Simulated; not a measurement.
A structure of HfN(111), Hf-ended-slab on WSe2 (a run towards one local minimum of the spacing) (WSe2 trigonal-prismatic (1H); facing Hf atop Se, held by symmetry; layers strained to one cell) off equilibrium:

```
CELL_PARAMETERS angstrom
      3.28548     0.00000     0.00000
     -1.64274     2.84531     0.00000
      0.00000     0.00000    31.84400
ATOMIC_POSITIONS crystal
  Se 0.66667 0.33333 0.28263
  W  0.33333 0.66667 0.33539
  Se 0.66667 0.33333 0.38814
  Hf 0.66667 0.33333 0.47152
  N  0.33333 0.66667 0.51249
  Hf 0.00000 0.00000 0.55347
  N  0.66667 0.33333 0.59444
  Hf 0.33333 0.66667 0.63542
  N  0.00000 0.00000 0.67639
  Hf 0.66667 0.33333 0.71737
```

Method: PBE+D3(BJ) (plane waves to 420 eV, PAW). Spin–orbit coupling is left out. Its k-point mesh 15×15×1, Fermi–Dirac width 0.05 eV. A dipole correction is on.

Q: What forces act on the atoms (eV/Å, in the order given)?

A: 
| atom | Fx | Fy | Fz |
|---|---|---|---|
| Se1 | 0.000 | 0.000 | -0.077 |
| W2 | 0.000 | 0.000 | -0.373 |
| Se3 | 0.000 | 0.000 | 0.213 |
| Hf4 | 0.000 | 0.000 | 0.934 |
| N5 | 0.000 | 0.000 | 0.459 |
| Hf6 | 0.000 | 0.000 | -1.262 |
| N7 | 0.000 | 0.000 | 0.072 |
| Hf8 | 0.000 | 0.000 | 1.167 |
| N9 | 0.000 | 0.000 | -0.286 |
| Hf10 | 0.000 | 0.000 | -0.847 |
